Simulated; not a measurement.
A self-consistent single point of a (001) slab of Re (cut from a parent of space group no. 194; 4 atoms in the cell) with the unnamed code.

Method: PBE (plane waves, PAW; the unnamed code).

```xyz
4
Lattice="2.7462 0.0000 0.0000 -1.3731 2.3783 0.0000 0.0000 0.0000 20.6566" Properties=species:S:1:pos:R:3 pbc="T T T"
Re     1.3731     0.7928     9.2189
Re     0.0000     1.5855     7.0000
Re     1.3731     0.7928    13.6566
Re     0.0000     1.5855    11.4377
```

Reference input (self-consistent single point, DFT, PBE, plane waves, default PAW files): basis.ecutwfc = 420 eV; kpoints.mp_grid.grid = 13 13 1; hamiltonian.xc = pbe; hamiltonian.pseudopotentials = {kind: paw} (the program's default PAW files); scf.occupations.method = gaussian; scf.occupations.width = 0.1 eV. This run's input differs from it in these lines:

Unnamed-code input:
```diff
@@ -15,3 +15,3 @@
   mp_grid:
-    grid: [13, 13, 1]
+    grid: [30, 30, 1]
 hamiltonian:
```

Output (repeated stretches shortened):

```
SCF iter   1: F=—  HF=-43470.056587 eV  |F-HF|=—  |Δ(HF+E_count)|=         —  Δρ=7.66e-3  dr2=4.92e-1  ethr=1.77e-3  ⟨swp⟩=7.8  Hψ=15789  notcnv=0
all-band conjugate gradients solve this SCF's bands
preconditioner: auto → LDOS
SCF iter   2: F=—  HF=-43470.045435 eV  |F-HF|=—  |Δ(HF+E_count)|=   1.12e-2  Δρ=3.65e-3  dr2=1.28e-1  ethr=8.20e-4  ⟨swp⟩=2.2  Hψ=5132  notcnv=0  defer=125
   [... lines left out ...]
SCF iter   5: F=—  HF=-43470.036648 eV  |F-HF|=—  |Δ(HF+E_count)|=   4.37e-5  Δρ=1.02e-4  dr2=5.25e-5  ethr=4.78e-7  ⟨swp⟩=2.6  Hψ=5280  notcnv=0  defer=125
SCF iter   6: F=—  HF=-43470.036655 eV  |F-HF|=—  |Δ(HF+E_count)|=   7.70e-6  Δρ=3.15e-5  dr2=1.90e-6  ethr=8.75e-8  ⟨swp⟩=2.0  Hψ=4240  notcnv=0  defer=38
SCF iter   7: F=—  HF=-43470.036657 eV  |F-HF|=—  |Δ(HF+E_count)|=   1.51e-6  Δρ=8.81e-6  dr2=1.62e-7  ethr=3.16e-9  ⟨swp⟩=2.5  Hψ=4890  notcnv=0  defer=35
SCF iter   8: F=-43470.036657 eV  HF=-43470.036657 eV  |F-HF|=1.10e-9  |Δ(HF+E_count)|=   1.94e-7  Δρ=1.71e-6  dr2=5.12e-9  ethr=1.67e-10  ⟨swp⟩=11.5  Hψ=15470  notcnv=0
SCF 1 converged in 8 iterations: F = -43470.036657 eV  dr2 = 5.12e-9
Free energy (F): -43470.036657 eV
Internal energy: -43470.018737 eV  (E = F + TS)
E sigma→0 (E₀):  -43470.027697 eV
Entropy (-TS):   -0.017920 eV (-4.480 meV/atom)
Fermi energy:    7.693735 eV
--- Forces (eV/Å), atoms counted from 1 ---
  atom   1  Re    -0.00000000    -0.00000000    -1.65083046
  atom   2  Re     0.00000000     0.00000000     0.88315424
  atom   3  Re    -0.00000000    -0.00000000    -0.88315424
  atom   4  Re     0.00000000     0.00000000     1.65083046
--- Stress (GPa, compression-positive) ---
       -0.941302       0.000000      -0.000000
        0.000000      -0.941302      -0.000000
       -0.000000      -0.000000      -2.632269
  P = ⅓ Tr σ = -1.5050 GPa (-15.050 kbar)
  The stress holds the Pulay correction. Without it, at fixed plane waves, as pw.x and ABINIT print it: P = -1.5774 GPa
```

The run converged in 8 iterations. Against the reference run the free energy goes up by 1.3 meV/atom and the largest force goes from 1.675 to 1.651 eV/Å.

The starting cell has typed, rounded lattice constants, without a prior relaxation at this level. The slab is cut from that crystal, and its faces are unrelaxed. Its lattice was rescaled by up to half a per cent. Spin-orbit coupling is off. Spin polarisation is off. Forces in this geometry exceed 1 eV/Å.
